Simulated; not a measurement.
The program is run on CaIrO3 (P1, 10 atoms in the cell), and the run fails. The aim is a self-consistent single point with DFT, r2SCAN, plane waves, default PAW files made with PBE.

Cell that was meant: a = 5.1792 Å, b = 5.1792 Å, c = 7.3019 Å, α = 90.00°, β = 90.00°, γ = 144.63°.

Part of the input:

```yaml
# CaIrO3
crystal:
  lattice:
    - [0.832555, -2.611225, 0.000000]
    - [0.832555, 2.611225, 0.000000]
    - [0.000000, 0.000000, 3.863999]
  atoms:
    - { symbol: Ca, position: [0.257064, 0.759154, 0.250480] }
    - { symbol: Ca, position: [0.747950, 0.240376, 0.752862] }
```

Log, with long lists cut:

```
SCF iter   1: F=—  HF=-30942.467263 eV  |F-HF|=—  |Δ(HF+E_count)|=         —  Δρ=4.36e0  dr2=3.46e3  dr2_τ=8.19e2  ethr=1.77e-3  ⟨swp⟩=40.2  Hψ=19608  notcnv=0  defer=55
all-band conjugate gradients solve this SCF's bands
preconditioner: auto → LDOS
SCF iter   2: F=—  HF=-30032.003316 eV  |F-HF|=—  |Δ(HF+E_count)|=    9.10e2  S|Δr|=    0.00e0  Δρ=3.10e0  dr2=6.29e2  dr2_τ=2.68e3  ethr=1.77e-3  ⟨swp⟩=19.2  Hψ=17865  notcnv=0  defer=119
   [... lines left out ...]
SCF iter  10: F=—  HF=-29759.615747 eV  |F-HF|=—  |Δ(HF+E_count)|=   3.50e-6  S|Δr|=    0.00e0  Δρ=2.31e-4  dr2=3.98e-6  dr2_τ=1.38e-6  ethr=3.51e-8  ⟨swp⟩=7.6  Hψ=4062  notcnv=2  defer=66
SCF iter  11: F=—  HF=-29759.615747 eV  |F-HF|=—  |Δ(HF+E_count)|=   2.97e-7  S|Δr|=    0.00e0  Δρ=7.46e-5  dr2=2.85e-7  dr2_τ=1.26e-7  ethr=4.42e-9  ⟨swp⟩=6.4  Hψ=3668  notcnv=0  defer=66
SCF iter  12: F=-29759.615745 eV  HF=-29759.615745 eV  |F-HF|=1.34e-8  |Δ(HF+E_count)|=   2.11e-6  S|Δr|=    0.00e0  Δρ=1.68e-5  dr2=2.14e-8  dr2_τ=1.30e-8  ethr=1.11e-10  ⟨swp⟩=41.6  Hψ=17818  notcnv=0
Error: refused after 12 iterations: one_centre_occupation = 4.19e0 (threshold 2.00e0); read on the Ir atom at site 2 (counted from 0), in its partial waves of l = 1. The loop had accepted its state. The figure is how many electrons the atom's PAW partial-wave expansion lays in one spin orbital inside its sphere. Of a state that the partial waves describe, at an atom whose sphere does not reach far into another's, it is at most what a level can hold: about one, and more with the corrected tetrahedra; the threshold leaves room over one. Most likely the run has filled a ghost state, a level that the dataset's projectors bind and the atom lacks (a dataset that is sound under one [...]
```

Problem. What caused this, and what should be changed?

Solution. The fault is this: lattice multiplied by the bohr radius once too often. 1 bohr is 0.529 Å, so a mix-up scales every length by 1.89 or 0.529 and the volume by 6.75 or 0.148. To fix it, give the lengths in the unit that the key or card expects. The run ended without a result after 12 iterations.

An input that runs soundly differs in these lines (not the only fix; some lines may just follow from the change or write a value another way):
```diff
-    - [0.832555, -2.611225, 0.000000]
-    - [0.832555, 2.611225, 0.000000]
-    - [0.000000, 0.000000, 3.863999]
+    - [1.573300, -4.934500, 0.000000]
+    - [1.573300, 4.934500, 0.000000]
+    - [0.000000, 0.000000, 7.301900]
```

With that input, the run converged in 11 iterations: free energy E − TS (on the zero of these files) -30955.4571 eV; Fermi level (on the code's own zero) 12.52 eV; pressure -2.11 GPa; largest force (vector length) 0.555 eV/Å (DFT, r2SCAN, plane waves, default PAW files made with PBE).

On the sound input: the starting cell comes from a database of published, mostly measured structures (it also holds non-ambient and calculated ones), without a prior relaxation at this level. Its atoms were displaced at random from the sites of space group no. 63. Spin-orbit coupling is off. Spin polarisation is off. The program's pressure includes its estimate of the finite-basis (Pulay) stress. Without a gap this mesh is coarse (it stands for a supercell whose shortest vector is 15 Å).
